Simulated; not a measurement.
## LiF, element substitutions

Base system: LiF in the rock salt structure (space group Fm-3m, No. 225; a = 4.008 Å).

Each row replaces one element on all its sites; cell and atoms are relaxed.

Method: PBEsol, PAW, 420 eV (without spin-orbit coupling).

```
change     band gap  shortest interatomic distance     density
-------  ----------  -----------------------------  ----------
base        9.05 eV                        2.004 Å  2.68 g/cm³
Li → Na     6.20 eV                        2.315 Å  2.81 g/cm³
Li → Be  (withheld)                     (withheld)  (withheld)
Li → H      3.12 eV                        1.720 Å  3.27 g/cm³
```

### Question
What belongs in the blanks?

### Answer

- Li → Be, band gap: zero
- Li → Be, shortest interatomic distance: 2.145 Å
- Li → Be, density: 2.36 g/cm³

No phonon test of stability was made. As relaxed here, BeF and HF are hypothetical phases, not in the database extracts checked. All final runs are without spin polarisation. An odd electron count without spin: BeF.
